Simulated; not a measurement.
Consider CdTe in the zinc blende structure (space group F-43m, No. 216; a = 6.618 Å). Axes: x, y, z lie along the cube axes.

Calculations: PBE (PAW, spin-orbit coupling left out).

Strains are applied to the cell and any free atomic positions relax.

One change was made to it. Results:

```csv
quantity,base,after
gap character,direct at Γ,direct at Γ
band gap,0.59 eV,0.52 eV
"valence-band top at Γ (three highest levels, from the VBM)","0.00, 0.00, 0.00 eV","0.00, -0.08, -0.13 eV"
energy relative to the base (free energy F),0 meV/atom,+1.7 meV/atom
```

Problem. Which change produced these results?
(A) tensor shear ε_xy = +0.57 %
(B) tensor shear ε_xy = +1.43 %
(C) tensor shear ε_xy = +2.00 %

Solution. B, tensor shear ε_xy = +1.43 %. For comparison, the valence-band top at Γ in the other runs: tensor shear ε_xy = +2.00 % gives 0.00, -0.11, -0.19 eV; tensor shear ε_xy = +0.57 % gives 0.00, -0.03, -0.05 eV.

With Te present, leaving out spin-orbit coupling can change the band edges. Whether these cells are dynamically stable was not tested. k-point labels follow each cell's own Brillouin zone.
